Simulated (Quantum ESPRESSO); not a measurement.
Worked example: self-consistent single point of Te₂Mo (P6_3/mmc, 6 atoms in the cell) in Quantum ESPRESSO

Method of the run: PBE, PSlibrary PAW (PBE) pseudopotentials (plane waves; Quantum ESPRESSO).

The input file:

```fortran
&control
   calculation = 'scf',
   prefix = 'pwscf',
   outdir = './tmp',
   pseudo_dir = './',
   verbosity = 'high',
   tprnfor = .true.,
   tstress = .true.,
/
&system
   ibrav = 0,
   nat = 6,
   ntyp = 2,
   ecutwfc = 55,
   ecutrho = 330,
   occupations = 'fixed',
   nbnd = 28,
/
&electrons
   conv_thr = 1e-10,
   mixing_beta = 0.7,
/
ATOMIC_SPECIES
Te   127.6000  Te.pbe-n-kjpaw_psl.1.0.0.UPF
Mo    95.9500  Mo.pbe-spn-kjpaw_psl.1.0.0.UPF
ATOMIC_POSITIONS crystal
Te    0.333333333    0.666666667    0.627820000
Te    0.666666667    0.333333333    0.372180000
Te    0.666666667    0.333333333    0.127820000
Te    0.333333333    0.666666667    0.872180000
Mo    0.333333333    0.666666667    0.250000000
Mo    0.666666667    0.333333333    0.750000000
K_POINTS automatic
6 6 2  0 0 0
CELL_PARAMETERS angstrom
   3.501111461     0.000000000     0.000000000
  -1.750555730     3.032051467     0.000000000
   0.000000000     0.000000000    14.382655000
```

The program printed (abridged):

```
     file Te.pbe-n-kjpaw_psl.1.0.0.UPF: wavefunction(s)  5S 5P renormalized
     file Mo.pbe-spn-kjpaw_psl.1.0.0.UPF: wavefunction(s)  4S 4D renormalized
     Message from routine setup:
     using ibrav=0 with symmetry is DISCOURAGED, use correct ibrav instead
     G-vector sticks info
     --------------------
     sticks:   dense  smooth     PW     G-vecs:    dense   smooth      PW
     Sum        1003     661    199               104323    56781    9171

     bravais-lattice index     =            0
     lattice parameter (alat)  =       6.6161  a.u.
     unit-cell volume          =    1030.3343 (a.u.)^3
     number of atoms/cell      =            6
     number of atomic types    =            2
     number of electrons       =        52.00
     number of Kohn-Sham states=           28
     kinetic-energy cutoff     =      55.0000  Ry
     charge density cutoff     =     330.0000  Ry
     scf convergence threshold =      1.0E-10
     mixing beta               =       0.7000
     number of iterations used =            8  plain     mixing
     Exchange-correlation= SLA  PW   PBX  PBC
                           (   1   4   3   4   0   0   0)

     crystal axes: (cart. coord. in units of alat)
               a(1) = (   1.000000   0.000000   0.000000 )
               a(2) = (  -0.500000   0.866025   0.000000 )
               a(3) = (   0.000000   0.000000   4.108025 )

     reciprocal axes: (cart. coord. in units 2 pi/alat)
               b(1) = (  1.000000  0.577350 -0.000000 )
               b(2) = (  0.000000  1.154701  0.000000 )
               b(3) = (  0.000000 -0.000000  0.243426 )

     ./Te.pbe-n-kjpaw_psl.1.0.0.UPF
     Pseudo is Projector augmented-wave + core cor, Zval =  6.0
     Shape of augmentation charge: PSQ
     Using radial grid of 1245 points,  6 beta functions with:
     Q(r) pseudized with 0 coefficients

     ./Mo.pbe-spn-kjpaw_psl.1.0.0.UPF
   [... lines left out ...]
         6        Mo     tau(   6) = (   0.5000000   0.2886751   3.0810191  )

   Crystallographic axes

     site n.     atom                  positions (cryst. coord.)
         1        Te     tau(   1) = (  0.3333333  0.6666667  0.6278200  )
         2        Te     tau(   2) = (  0.6666667  0.3333333  0.3721800  )
         3        Te     tau(   3) = (  0.6666667  0.3333333  0.1278200  )
         4        Te     tau(   4) = (  0.3333333  0.6666667  0.8721800  )
         5        Mo     tau(   5) = (  0.3333333  0.6666667  0.2500000  )
         6        Mo     tau(   6) = (  0.6666667  0.3333333  0.7500000  )

     number of k points=    14
                       cart. coord. in units 2pi/alat
        k(    1) = (   0.0000000   0.0000000   0.0000000), wk =   0.0277778
        k(    2) = (   0.0000000   0.0000000  -0.1217130), wk =   0.0277778
        k(    3) = (   0.0000000   0.1924501   0.0000000), wk =   0.1666667
   [... 11 lines left out ...]

     Dense  grid:   104323 G-vectors     FFT dimensions: (  40,  40, 160)

     Smooth grid:    56781 G-vectors     FFT dimensions: (  32,  32, 144)

     Initial potential from superposition of free atoms

     starting charge      51.9974, renormalised to      52.0000
     Self-consistent Calculation

     iteration #  1     ecut=    55.00 Ry     beta= 0.70
     Davidson diagonalization with overlap

---- Real-time Memory Report at c_bands before calling an iterative solver
           383 MiB given to the printing process from OS
           117 MiB allocation reported by mallinfo(arena+hblkhd)
------------------
     ethr =  1.00E-02,  avg # of iterations =  2.0

     negative rho (up, down):  6.684E-05 0.000E+00

     total energy              =   -2177.58780827 Ry
     estimated scf accuracy    <       1.07393941 Ry

     iteration #  2     ecut=    55.00 Ry     beta= 0.70
     Davidson diagonalization with overlap

---- Real-time Memory Report at c_bands before calling an iterative solver
           453 MiB given to the printing process from OS
           154 MiB allocation reported by mallinfo(arena+hblkhd)
------------------
     ethr =  2.07E-03,  avg # of iterations =  5.9

     total energy              =   -2176.99301848 Ry
     estimated scf accuracy    <      12.80276564 Ry

   [... lines left out ...]
------------------
     ethr =  2.07E-03,  avg # of iterations =  5.6

     total energy              =   -2178.29376865 Ry
     estimated scf accuracy    <       0.27480679 Ry

   [... 15 blocks of this kind left out ...]

     iteration # 19     ecut=    55.00 Ry     beta= 0.70
     Davidson diagonalization with overlap

---- Real-time Memory Report at c_bands before calling an iterative solver
           467 MiB given to the printing process from OS
           168 MiB allocation reported by mallinfo(arena+hblkhd)
------------------
     ethr =  6.46E-13,  avg # of iterations =  1.8

     total energy              =   -2178.35650592 Ry
     estimated scf accuracy    <          1.4E-10 Ry

     iteration # 20     ecut=    55.00 Ry     beta= 0.70
     Davidson diagonalization with overlap

---- Real-time Memory Report at c_bands before calling an iterative solver
           467 MiB given to the printing process from OS
           168 MiB allocation reported by mallinfo(arena+hblkhd)
------------------
     ethr =  2.62E-13,  avg # of iterations =  3.5
     End of self-consistent calculation

          k = 0.0000 0.0000 0.0000 (  7103 PWs)   bands (ev):

   -51.0616 -51.0614 -25.2561 -25.2561 -25.1267 -25.1267 -25.1266 -25.1266
    -3.3943  -3.2181  -2.3703  -2.0711   3.9039   4.8147   6.9018   7.7193
     7.7193   7.7267   7.7267   8.5790   8.5790   8.5976   8.5976   8.7395
     9.1056   9.6817  12.7837  12.7837

     occupation numbers
     1.0000   1.0000   1.0000   1.0000   1.0000   1.0000   1.0000   1.0000
     1.0000   1.0000   1.0000   1.0000   1.0000   1.0000   1.0000   1.0000
     1.0000   1.0000   1.0000   1.0000   1.0000   1.0000   1.0000   1.0000
     1.0000   1.0000   0.0000   0.0000

          k = 0.0000 0.0000-0.1217 (  7156 PWs)   bands (ev):

   -51.0617 -51.0617 -25.2562 -25.2562 -25.1267 -25.1267 -25.1267 -25.1267
    -3.3169  -3.3169  -2.2116  -2.2116   4.2837   4.2837   7.7230   7.7230
     7.7230   7.7230   7.7335   7.7335   8.5883   8.5883   8.5883   8.5883
     9.5449   9.5449  12.8102  12.8102

     occupation numbers
     1.0000   1.0000   1.0000   1.0000   1.0000   1.0000   1.0000   1.0000
     1.0000   1.0000   1.0000   1.0000   1.0000   1.0000   1.0000   1.0000
     1.0000   1.0000   1.0000   1.0000   1.0000   1.0000   1.0000   1.0000
     1.0000   1.0000   0.0000   0.0000

   [... 12 blocks of this kind left out ...]

     highest occupied, lowest unoccupied level (ev):     9.6817   10.6498

!    total energy              =   -2178.35650592 Ry
     estimated scf accuracy    <          7.0E-11 Ry

     The total energy is the sum of the following terms:
     one-electron contribution =    -204.60074442 Ry
     hartree contribution      =     127.45203940 Ry
     xc contribution           =    -105.67949290 Ry
     ewald contribution        =    -201.73156090 Ry
     one-center paw contrib.   =   -1793.79674710 Ry
      -> PAW hartree energy AE =     209.27329214 Ry
      -> PAW hartree energy PS =    -208.24366055 Ry
      -> PAW xc energy AE      =   -1894.28156356 Ry
      -> PAW xc energy PS      =      99.45518487 Ry
      -> total E_H with PAW    =     128.48167100 Ry
      -> total E_XC with PAW   =   -1900.50587159 Ry

     convergence has been achieved in  20 iterations

     Forces acting on atoms (cartesian axes, Ry/au):

     atom    1 type  1   force =    -0.00000000   -0.00000000   -0.04228358
     atom    2 type  1   force =     0.00000000    0.00000000    0.04228358
     atom    3 type  1   force =     0.00000000    0.00000000   -0.04228358
     atom    4 type  1   force =     0.00000000    0.00000000    0.04228358
     atom    5 type  2   force =    -0.00000000    0.00000000   -0.00000000
     atom    6 type  2   force =     0.00000000   -0.00000000   -0.00000000

     Total force =     0.084567     Total SCF correction =     0.000015

          total   stress  (Ry/bohr**3)                   (kbar)     P=       65.36
   0.00037943  -0.00000000  -0.00000000           55.82       -0.00       -0.00
  -0.00000000   0.00037943  -0.00000000           -0.00       55.82       -0.00
   0.00000000   0.00000000   0.00057400            0.00        0.00       84.44

   JOB DONE.
```

The run converged in 20 iterations.

The starting cell comes from a database of computed structures (which also holds hypothetical and non-ambient phases and stackings), without a prior relaxation at this level. Its lattice was rescaled by a random factor within 2.5 % of one. Spin-orbit coupling is off. With a pressure of about 7 GPa the cell is away from its equilibrium volume at this level. Forces in this geometry exceed 1 eV/Å.

Cost on one core of a shared machine: roughly 3 min.
